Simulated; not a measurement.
## Bare NiAl wire along [100], square section, 18 atoms a period

Calculation: PBE (plane waves to 420 eV, PAW). Mesh 1×1×22. No spin polarisation, so a magnetic state wasn't tested. One-dimensional cell, images about 11 Å apart. An idealised model, cut from the bulk lattice. It keeps the symmetry and period of its start, so it need not be a minimum against all distortions. Buckling under compression is shut out by symmetry and the short period.

| Item | Value |
|---|---|
| period along the axis (18 atoms) | 2.648 Å |
| largest distance between nuclei across the axis | 10.29 Å |
| energy over the bulk AlNi | +719 meV/atom |
| PBE gap | none (under 0.01 eV) |
| crossings of the Fermi level between Γ and the zone edge (49 points) | 11, each for both spins (ideal conductance 11 × 2e²/h) |
| work function (PBE) | 4.20 eV |
| axial stiffness dF/dε | 175 nN |

```
CELL_PARAMETERS angstrom
     18.50000     0.00000     0.00000
      0.00000    18.50000     0.00000
      0.00000     0.00000     2.64769
ATOMIC_POSITIONS crystal
  Ni 0.31699 0.31699 0.00000
  Ni 0.30297 0.45762 0.00000
  Ni 0.28922 0.59528 0.00000
  Al 0.38944 0.38944 0.50000
  Al 0.37990 0.53675 0.50000
  Al 0.35711 0.68043 0.50000
  Ni 0.45762 0.30297 0.00000
  Ni 0.47192 0.47192 0.00000
  Ni 0.45957 0.62520 0.00000
  Al 0.53675 0.37990 0.50000
  Al 0.55029 0.55029 0.50000
  Al 0.54144 0.70262 0.50000
  Ni 0.59528 0.28922 0.00000
  Ni 0.62520 0.45957 0.00000
  Ni 0.63276 0.63276 0.00000
  Al 0.68043 0.35711 0.50000
  Al 0.70262 0.54144 0.50000
  Al 0.71049 0.71049 0.50000
```
